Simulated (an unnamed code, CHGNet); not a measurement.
For Li2ZrN2 (P-3m1, No. 164; start mp-3216), the machine-learned potential CHGNet 0.3.0 (trained on PBE and PBE+U data) gives:

```
Property              Result
-------------------  -------
lattice parameter a  3.308 Å
lattice parameter c  5.465 Å
```

Task: What does PBEsol in the unnamed code (PAW) give for the same quantities?

Result: 
- lattice constant a: 3.259 Å (falls by 1.5 %)
- lattice parameter c: 5.417 Å (shrinks by 0.9 %)

Changes are worked out from the printed values.

Unless a cell is named, each level is at its own relaxed cell (CHGNet 0.3.0 10.36, PBEsol 9.96 Å³/atom).

Caveats: the relaxation could not lower the start's symmetry, so the cell can be a saddle point above a distorted one (CHGNet 0.3.0, PBEsol). The unnamed code's density-functional and Hartree–Fock values are scalar-relativistic unless marked +SOC, with PAW data made under PBE.

A start named mp-… is a Materials Project structure, which can be a computed phase never made.

The unnamed code is an electronic-structure program.
